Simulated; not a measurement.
## One structure in several materials: (110) film, 6 layers, bare, biaxial strain +3.0 %

Calculation: PBE (plane waves to 420 eV, PAW).

Model cells with vacuum, each cut from its own PBE crystal and relaxed in the symmetry of the start; in-plane lattice held, smallest surface cell. Spin was allowed only where a name says so.

Scalar-relativistic, no spin-orbit coupling.

```tsv
material	gap (eV)
GaN (zinc blende, the less common polytype)	1.19
BP (zinc blende)	0.60
InSb (zinc blende)	0.35
GaSb (zinc blende)	0.40
CdS (zinc blende, the less common polytype)	1.44
SiC (zinc blende, 3C)	___
BAs (zinc blende)	___
InP (zinc blende)	0.93
ZnSe (zinc blende)	1.58
```

Q: Fill in the missing entries.

A: 
- SiC (zinc blende, 3C), gap (eV): 0.39
- BAs (zinc blende), gap (eV): 0.70
